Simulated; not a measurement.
Band offset of CdS/CdSe (001) on CdS by the potential line-up, from a (001) superlattice of 6 double layers of CdS and 6 of CdSe (both in the zinc blende type), in-plane lattice that of CdS strained by -1 %; the cell holds Cd12S6Se6 (CdS and CdSe held in this type, which need not be the stable form). Offsets are the edge of CdSe less that of CdS.

Values marked by level come from PBE (plane waves to 420 eV, PAW); HSE06 (plane waves to 420 eV, PAW). Geometries and values that name no level are of the first. Spin–orbit coupling is left out; PBE gaps are too small against experiment. Its k-point mesh 6×6×1, Fermi–Dirac width 0.01 eV. HSE06 ran on meshes of its own (5×5×4, 5×5×3); its edges and gaps are taken over the mesh and over extra points off it, mostly where PBE has its edges.

```tsv
quantity (eV)	CdS	CdSe
valence edge over the bulk's mean potential (HSE06)	0.332	0.216
conduction edge over the same (HSE06)	2.367	1.518
```

In the superlattice the mean electrostatic potential energy in CdSe lies +0.686 eV against that in CdS (PBE).

Work out the offsets and the type of alignment.

Valence: 0.216 − (0.332) + (+0.686) = +0.57 eV. Conduction: 1.518 − (2.367) + (+0.686) = -0.16 eV. The junction is type I (straddling).
